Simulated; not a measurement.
Consider Bi2Te2Se (space group R-3m, No. 166; a = 4.304 Å, c = 30.843 Å (hexagonal axes); a cell from a computed database, its experimental status unchecked).

All numbers come from r2SCAN+rVV10/PAW, no SOC.

For the base:

```
Item                            Result
-----------------------------  -------
Shortest interatomic distance  3.042 Å
```

It is then changed as follows: the layers are restacked (one layer a cell, next layer not shifted, start P-3m1; a/√3 is a third of the long diagonal of a hexagonal layer's cell, and shifts in brackets are in units of the in-plane vectors) and relaxed.

Starting cell:

```
CELL_PARAMETERS angstrom
     -2.15183    -3.72708     0.00000
     -2.15183     3.72708     0.00000
      0.00000     0.00000   -10.28086
ATOMIC_POSITIONS crystal
  Te 0.33333 0.66667 0.00000
  Bi 0.66667 0.33333 0.82922
  Se 0.00000 0.00000 0.64955
  Bi 0.33333 0.66667 0.46988
  Te 0.66667 0.33333 0.29910
```

Problem. What does the calculation give for the layer repeat distance after the change?

Solution. The layer repeat distance comes out as 10.50 Å.

Problem. Estimate the effect on the energy relative to the base.

Solution. The energy grows by 4 meV/atom.

Problem. Predict the new shortest interatomic distance.

Solution. The shortest interatomic distance decreases by 0.0026 Å to 3.040 Å.

Whether these cells are dynamically stable was not tested.
